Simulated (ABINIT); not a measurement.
**ABINIT run on BaIn₄ (I4/mmm, 5 atoms in the cell): self-consistent single point**

Method of the run: PBEsol, norm-conserving pseudopotentials (PseudoDojo nc-sr-04 PBEsol standard) (plane waves; ABINIT 10.0.3).

The input file:

```
# BaIn4, PseudoDojo nc-sr-04 PBEsol standard
pp_dirpath "./"
pseudos "Ba.upf, In.upf"
acell 13.5427149780 13.5427149780 13.5427149780
rprim
        -0.3590574738    0.3590574738    0.8614844520
         0.3590574738   -0.3590574738    0.8614844520
         0.3590574738    0.3590574738   -0.8614844520
natom 5
ntypat 2
znucl 56 49
typat 1 2 2 2 2
xred
         0.0000000000    0.0000000000    0.0000000000
         0.7500000000    0.2500000000    0.5000000000
         0.2500000000    0.7500000000    0.5000000000
         0.6177900000    0.6177900000    0.0000000000
         0.3822100000    0.3822100000    0.0000000000
ecut 35
occopt 7
tsmear 0.00999582
nband 40
kptopt 1
ngkpt 5 5 5
nshiftk 1
shiftk 0 0 0
nstep 60
toldfe 1.0e-09
prtwf 0
prtden 0
enunit 2
```

The program printed (abridged):

```
 Symmetries : space group I4/m m m (#139); Bravais tI (body-center tetrag.)

 -outvars: echo values of preprocessed input variables --------
            acell      1.3542714978E+01  1.3542714978E+01  1.3542714978E+01 Bohr
             ecut      3.50000000E+01 Hartree
           enunit           2
              ixc     -116133
         kptrlatt        5    0    0      0    5    0      0    0    5
          kptrlen      4.86261303E+01
            natom           5
            nband          40
            ngfft          75      75      75
             nkpt          18
            nstep          60
             nsym          16
           ntypat           2
           occopt           7
            rprim     -3.5905747380E-01  3.5905747380E-01  8.6148445200E-01
                       3.5905747380E-01 -3.5905747380E-01  8.6148445200E-01
                       3.5905747380E-01  3.5905747380E-01 -8.6148445200E-01
          spgroup         139
           toldfe      1.00000000E-09 Hartree
           tsmear      9.99582000E-03 Hartree
            typat      1  2  2  2  2
             xred      0.0000000000E+00  0.0000000000E+00  0.0000000000E+00
                       7.5000000000E-01  2.5000000000E-01  5.0000000000E-01
                       2.5000000000E-01  7.5000000000E-01  5.0000000000E-01
                       6.1779000000E-01  6.1779000000E-01  0.0000000000E+00
                       3.8221000000E-01  3.8221000000E-01  0.0000000000E+00
            znucl       56.00000   49.00000

== DATASET  1 ==================================================================

 Real(R)+Recip(G) space primitive vectors, cartesian coordinates (Bohr,Bohr^-1):
 R(1)= -4.8626130  4.8626130 11.6668384  G(1)=  0.0000000  0.1028254  0.0428565
 R(2)=  4.8626130 -4.8626130 11.6668384  G(2)=  0.1028254  0.0000000  0.0428565
 R(3)=  4.8626130  4.8626130-11.6668384  G(3)=  0.1028254  0.1028254  0.0000000
 Unit cell volume ucvol=  1.1034498E+03 bohr^3
 Angles (23,13,12)=  1.37915353E+02  1.37915353E+02  6.10326642E+01 degrees

 getcut: wavevector=  0.0000  0.0000  0.0000  ngfft=  75  75  75
         ecut(hartree)=     35.000   => boxcut(ratio)=   2.05249

12 -116133 3 -1 1938                          pspcod,pspxc,lmax,lloc,mmax
     nproj     2     2     2     2

12 -116133 2 -1 1940                          pspcod,pspxc,lmax,lloc,mmax
     nproj     2     2     2     0

   7.64346404E+03                                ecore*ucvol(ha*bohr**3)

_setup2: Arith. and geom. avg. npw (full set) are   10914.616   10914.603

--- !BeginCycle
solver: {iscf: 7, nstep: 60, nline: 4, wfoptalg: 0, }
tolerances: {toldfe: 1.00E-09, }
...

     iter   Etot(hartree)      deltaE(h)  residm     vres2
 ETOT  1  -289.02715796987    -2.890E+02 6.572E-01 6.703E+03
 ETOT  2  -292.84042155713    -3.813E+00 2.143E-02 5.823E+03
 ETOT  3  -293.19112584287    -3.507E-01 1.935E-02 1.405E+03
 ETOT  4  -293.23196415607    -4.084E-02 9.972E-03 6.190E+02
 ETOT  5  -293.25611122595    -2.415E-02 2.435E-03 1.257E+02
 ETOT  6  -293.26177391200    -5.663E-03 5.437E-03 1.102E+01
   [... 6 lines left out ...]
 ETOT 13  -293.26237665306    -2.395E-08 9.344E-04 4.408E-05
 ETOT 14  -293.26237665851    -5.451E-09 1.361E-03 3.850E-05
 ETOT 15  -293.26237666148    -2.970E-09 4.405E-04 1.937E-06
 ETOT 16  -293.26237666212    -6.415E-10 5.671E-04 1.336E-06
 ETOT 17  -293.26237666237    -2.458E-10 2.063E-04 9.136E-08

 At SCF step   17, etot is converged :
  for the second time, diff in etot=  2.458E-10 < toldfe=  1.000E-09

 Cartesian components of stress tensor (hartree/bohr^3)
  sigma(1 1)=  1.19564783E-04  sigma(3 2)=  0.00000000E+00
  sigma(2 2)=  1.19564783E-04  sigma(3 1)=  0.00000000E+00
  sigma(3 3)=  1.04472660E-04  sigma(2 1)=  0.00000000E+00

 ----iterations are completed or convergence reached----

 reduced coordinates (array xred) for    5 atoms
       0.000000000000      0.000000000000      0.000000000000
       0.750000000000      0.250000000000      0.500000000000
       0.250000000000      0.750000000000      0.500000000000
       0.617790000000      0.617790000000      0.000000000000
       0.382210000000      0.382210000000      0.000000000000
 cartesian forces (eV/Angstrom) at end:
    1      0.00000000000000     0.00000000000000     0.00000000000000
    2      0.00000000000000     0.00000000000000     0.00000000000000
    3      0.00000000000000     0.00000000000000     0.00000000000000
    4      0.00000000000000     0.00000000000000     0.05829050088179
    5     -0.00000000000000    -0.00000000000000    -0.05829050088179
 frms,max,avg= 2.1284681E-02 5.8290501E-02   0.000E+00  0.000E+00  0.000E+00 e/A
 length scales= 13.542714978000 13.542714978000 13.542714978000 bohr
              =  7.166496108788  7.166496108788  7.166496108788 angstroms
 Fermi (or HOMO) energy (hartree) =   0.21143   Average Vxc (hartree)=  -0.35585
 Eigenvalues (hartree) for nkpt=  18  k points:
 kpt#   1, nband= 40, wtk=  0.00800, kpt=  0.0000  0.0000  0.0000 (reduced coord)
  -0.84195   -0.33216   -0.33046   -0.33046   -0.32980   -0.32795   -0.32615   -0.32466
  -0.32466   -0.32314   -0.32024   -0.31921   -0.31734   -0.31734   -0.31657   -0.31630
  -0.31630   -0.31448   -0.31387   -0.31387   -0.31359   -0.29629   -0.29370   -0.29370
  -0.10243    0.04826    0.06417    0.10577    0.14473    0.14473    0.20884    0.23032
   0.23032    0.25847    0.28996    0.31014    0.33772    0.35236    0.35302    0.37014
      occupation numbers for kpt#   1
   2.00000    2.00000    2.00000    2.00000    2.00000    2.00000    2.00000    2.00000
   2.00000    2.00000    2.00000    2.00000    2.00000    2.00000    2.00000    2.00000
   2.00000    2.00000    2.00000    2.00000    2.00000    2.00000    2.00000    2.00000
   2.00000    2.00000    2.00000    2.00000    2.00000    2.00000    1.28579    0.00751
   0.00751    0.00000    0.00000    0.00000    0.00000    0.00000    0.00000    0.00000
 prteigrs : prtvol=0 or 1, do not print more k-points.

 Fermi (or HOMO) energy (eV) =   5.75326   Average Vxc (eV)=  -9.68319
 Eigenvalues (   eV  ) for nkpt=  18  k points:
 kpt#   1, nband= 40, wtk=  0.00800, kpt=  0.0000  0.0000  0.0000 (reduced coord)
 -22.91076   -9.03863   -8.99236   -8.99236   -8.97425   -8.92406   -8.87505   -8.83451
  -8.83451   -8.79316   -8.71418   -8.68625   -8.63535   -8.63535   -8.61439   -8.60694
  -8.60688   -8.55740   -8.54077   -8.54077   -8.53320   -8.06240   -7.99197   -7.99197
  -2.78732    1.31318    1.74626    2.87803    3.93825    3.93825    5.68282    6.26739
   6.26739    7.03337    7.89014    8.43942    9.18980    9.58812    9.60622   10.07195
 prteigrs : prtvol=0 or 1, do not print more k-points.

--- !EnergyTerms
comment             : Components of total free energy in Hartree
kinetic             :  1.73217337602257E+02
hartree             :  7.35313718450260E+01
xc                  : -8.57723323621190E+01
Ewald energy        : -1.76936142407048E+02
psp_core            :  6.92687952922224E+00
local_psp           : -2.29407402573349E+02
non_local_psp       : -5.48199993625911E+01
internal            : -2.93260287728602E+02
'-kT*entropy'       : -2.08893376717079E-03
total_energy        : -2.93262376662369E+02
total_energy_eV     : -7.98007510305564E+03
band_energy         : -1.51729065547374E+01
...

-Cartesian components of stress tensor (GPa)         [Pressure= -3.3697E+00 GPa]
- sigma(1 1)=  3.51771676E+00  sigma(3 2)=  0.00000000E+00
- sigma(2 2)=  3.51771676E+00  sigma(3 1)=  0.00000000E+00
- sigma(3 3)=  3.07369127E+00  sigma(2 1)=  0.00000000E+00

 Calculation completed.
```

The run converged in 17 iterations.

The starting cell comes from a database of computed structures (which also holds hypothetical and non-ambient phases and stackings), without a prior relaxation at this level. Its lattice was rescaled by a random factor within 2.5 % of one. With a pressure of about -3 GPa the cell is away from its equilibrium volume at this level.

Cost on one core of a shared machine: roughly 10 min.
